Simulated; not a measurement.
Effect of biaxial strain −1.16 %, plane normal [001], relaxed out of plane on Au

The parent structure is Au in the fcc (Cu type) structure (space group Fm-3m, No. 225; a = 4.1579 Å; relaxed with 0.1 eV smearing). Axes: x, y, z lie along the cube axes.

It is then changed as follows: compressive biaxial strain of 1.16 % in the plane normal to [001], as in epitaxy on a mismatched substrate; the out-of-plane cell vector and the atoms relax.

Computed with PBE (PAW, no SOC). Settings: 27×27×27 k-points, 0.1 eV Fermi–Dirac smearing.

The space group changes from Fm-3m (No. 225) to I4/mmm (No. 139) and the shortest interatomic distance decreases by 0.034 Å, from 2.940 Å to 2.906 Å. The energy goes up by 0.8 meV/atom and the pressure (mean of the normal stresses, compression positive) goes from zero to 0.5 GPa. The band gap is still zero and the out-of-plane strain amounts to +2.05 %. The ratio −ε⊥/ε∥ is 1.77 and the mean in-plane stress (compression positive) amounts to +0.7 GPa.

Final structure (turned so that z lies along the plane normal):

```xyz
1
Lattice="2.9060 0.0000 0.0000 0.0000 2.9060 0.0000 1.4530 -1.4530 2.1215" Properties=species:S:1:pos:R:3 pbc="T T T"
Au     0.0000     0.0000     0.0000
```

Whether these cells are dynamically stable was not tested.
